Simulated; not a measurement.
```xyz
2
Lattice="0.1536 2.3769 2.3769 2.3769 0.1536 2.3769 2.3769 2.3769 0.1536" Properties=species:S:1:pos:R:3 pbc="T T T"
Ga     0.0108     0.0108     0.0108
N      1.2160     1.2160     1.2160
```

All values below come from PBE with spin-orbit coupling, rigid bands (plane waves, PAW). Condition of this run: uniaxial stress along [111] of -28 GPa (compression positive) (the target of the relaxation). How the cell was made: cell and atoms relaxed with PBEsol, then loaded as said.

What conductivity effective mass do dilute electrons have at 300 K, taking σ averaged over directions?

0.121 mₑ.

Predict the hole conductivity mass (n e² τ/σ) at 300 K, again with σ averaged over directions.

0.88 mₑ. This average hides a strong anisotropy: holes are much heavier along [111] than across it.

And the band gap?

0.90 eV at this level; semilocal functionals usually fall short of the measured gap.

Rigid bands, one relaxation time for all states, no polarons. Geometry: cell and atoms relaxed with PBEsol.
